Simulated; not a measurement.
**Ti: response to strain**

Start from Ti in the hcp (Mg type) structure (space group P6_3/mmc, No. 194; a = 2.9395 Å, c = 4.6539 Å; relaxed with 0.1 eV smearing). Axes: x lies along a and z along c of the hexagonal cell.

Strains are applied to the cell and any free atomic positions relax; under biaxial strain the out-of-plane vector relaxes too.

The values are results of an electronic-structure code, PBE, PAW, cutoff 420 eV, no spin-orbit coupling, earlier PAW set, not measurements.

Notes on the quantities. energy relative to the base: free energy F; pressure: mean of the normal stresses, compression positive.

```json
[
 {"change": "base", "energy relative to the base": "0 meV/atom", "pressure": "0.0 GPa", "volume per atom": "17.41 Å³"},
 {"change": "biaxial strain −1.73 %, plane normal [001], relaxed out of plane", "energy relative to the base": "–", "pressure": "2.3 GPa", "volume per atom": "17.06 Å³"},
 {"change": "biaxial strain +2.28 %, plane normal [001], relaxed out of plane", "energy relative to the base": "–", "pressure": "-2.7 GPa", "volume per atom": "17.89 Å³"},
 {"change": "isotropic strain −1.02 %", "energy relative to the base": "+5.8 meV/atom", "pressure": "3.6 GPa", "volume per atom": "16.89 Å³"},
 {"change": "isotropic strain +4.31 %", "energy relative to the base": "+90 meV/atom", "pressure": "-11.1 GPa", "volume per atom": "19.76 Å³"},
 {"change": "uniaxial strain ε_zz = −1.03 %", "energy relative to the base": "+1.1 meV/atom", "pressure": "1.2 GPa", "volume per atom": "17.23 Å³"},
 {"change": "uniaxial strain ε_zz = +0.44 %", "energy relative to the base": "+0.2 meV/atom", "pressure": "-0.5 GPa", "volume per atom": "17.49 Å³"},
 {"change": "uniaxial strain ε_zz = +0.63 %", "energy relative to the base": "+0.4 meV/atom", "pressure": "-0.7 GPa", "volume per atom": "17.52 Å³"},
 {"change": "tensor shear ε_yz = −1.83 %", "energy relative to the base": "+2.9 meV/atom", "pressure": "0.0 GPa", "volume per atom": "17.41 Å³"},
 {"change": "tensor shear ε_xy = +2.68 %", "energy relative to the base": "+5.5 meV/atom", "pressure": "0.1 GPa", "volume per atom": "17.40 Å³"}
]
```

Stability against distortions was not tested. The final runs are not spin-polarised.
